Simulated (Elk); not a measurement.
Sensitivity of a calculation on CdInS2 (P-3m1, 4 atoms in the cell) to its settings

```
CELL_PARAMETERS angstrom
      3.93528     0.00000     0.00000
     -1.96764     3.40805     0.00000
      0.00000     0.00000     6.92631
ATOMIC_POSITIONS crystal
  Cd 0.00000 0.00000 0.00000
  In 0.00000 0.00000 0.50000
  S  0.66667 0.33333 0.75505
  S  0.33333 0.66667 0.24495
```

Base run A: LDA (PW92), all-electron FP-LAPW, Elk's shipped species files, APW+lo basis with extra local orbitals in Elk, self-consistent single point.

Its settings: xctype = 3; rgkmax = 7.5; stype = 3; swidth = 0.00367493 Ha; ngridk = 4 4 2; tforce = true; gmaxvr = 18 1/bohr; lmaxapw = 10; lmaxo = 8; nxlo = 2; lorbcnd = true; lradstp = 2; nrmtscf = 2; lmaxi = 4.

The starting cell comes from a database of computed structures (which also holds hypothetical and non-ambient phases and stackings), without a prior relaxation at this level. Its lattice was rescaled by a random factor within 2.5 % of one. Values depend on the basis (sphere radii, cutoffs, local orbitals), which need not be converged. The run gives no clean gap (levels at the Fermi energy touch, overlap or are partly filled at this smearing), which alone does not show that the compound is a metal. Without a gap this mesh is coarse (it stands for a supercell whose shortest vector is 14 Å).

ΔF is the free energy per atom less that of run A. A dash stands where there is no value to compare (another energy zero or no entropy term, no result, no spin, no clean gap, or a mesh too coarse for one). Absolute energies have different zeros for different potentials, functionals, Hubbard and dispersion terms and are not compared across them.

Run A gave: basis size 761.

Runs:
- B: epspot: default → 3.7e-08 Ha; epsengy: default → 3.7e-06 Ha
- C: gmaxvr: 18 1/bohr → 7.7 1/bohr
- D: nempty: default → 7.75 per atom
- E: xctype: 3 → 21 [revPBE]
- F: spinorb: default → true; nempty: default → 10 per atom [LDA (PW92), spin-orbit coupling in second variation]
- G: mixsdb: default → 8
- H: stype: 3 → 0; swidth: 0.00367493 Ha → default; autoswidth: default → true
- I: rgkmax: 7.5 → 7
- J: nxlo: 2 → default; lorbcnd: true → default; nxoapwlo: default → 1

What does run I change against A?

The free energy goes up by 53.0 meV/atom.

What does run C change against A?

The free energy rises by 1.9 meV/atom.

```json
[
 {"run": "A", "ΔF (meV/atom)": "0.00", "basis size": "761"},
 {"run": "B", "ΔF (meV/atom)": "-0.02", "basis size": "761"},
 {"run": "C", "ΔF (meV/atom)": "1.95", "basis size": "761"},
 {"run": "D", "ΔF (meV/atom)": "0.00", "basis size": "761"},
 {"run": "E", "ΔF (meV/atom)": "–", "basis size": "761"},
 {"run": "F", "ΔF (meV/atom)": "–", "basis size": "761"},
 {"run": "G", "ΔF (meV/atom)": "-0.01", "basis size": "761"},
 {"run": "H", "ΔF (meV/atom)": "–", "basis size": "761"},
 {"run": "I", "ΔF (meV/atom)": "53.0", "basis size": "702"},
 {"run": "J", "ΔF (meV/atom)": "64.3", "basis size": "381"}
]
```
